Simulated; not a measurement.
## MgSe: uniaxial strain ε_zz = −2.50 %

The reference is MgSe in the rock salt structure (space group Fm-3m, No. 225; a = 5.5080 Å). Axes: x, y, z lie along the cube axes.

Perturbation: uniaxial strain ε_zz = −2.50 %, all other strain components held at zero; the atoms relax in the strained cell.

All numbers come from PBE (PAW, no spin-orbit coupling). k-mesh 10×10×10 (Γ-centred); smearing 0.05 eV (Fermi–Dirac).

The volume per atom falls by 0.52 Å³, from 20.89 Å³ to 20.37 Å³ and the space group changes from Fm-3m (No. 225) to I4/mmm (No. 139). The shortest interatomic distance falls by 0.069 Å, from 2.754 Å to 2.685 Å and the energy rises by 5.2 meV/atom. The pressure (mean of the normal stresses, compression positive) increases by 17.0 kbar (0.1 kbar → 17.1 kbar) and the band gap decreases by 0.07 eV, from 1.77 eV to 1.70 eV. The gap character is indirect, Γ → M and the smallest direct gap goes up by 0.124 eV, from 2.40 eV to 2.53 eV. The electron mass changes from 0.48 mₑ along k, 0.24 mₑ across (at X) to 0.46 mₑ along k, 0.25 mₑ across (at X) and the valence-band top at Γ (three highest levels, from the VBM) changes from 0.00, 0.00, 0.00 eV to 0.00, 0.00, -0.13 eV. The stress (xx, yy, zz, yz, xz, xy; compression positive) amounts to (0.91, 0.91, 3.32, 0.00, 0.00, 0.00) GPa.

Final structure:

```
CELL_PARAMETERS angstrom
      0.00000     2.75402     2.68517
      2.75402     0.00000     2.68517
      2.75402     2.75402     0.00000
ATOMIC_POSITIONS crystal
  Mg 0.00000 0.00000 0.00000
  Se 0.50000 0.50000 0.50000
```

Effective masses come from finite differences of ±0.01 Å⁻¹. Along k means along the line from Γ to the band edge. No phonon test of stability was made. Labels are those of the standard path for the cell's own space group.
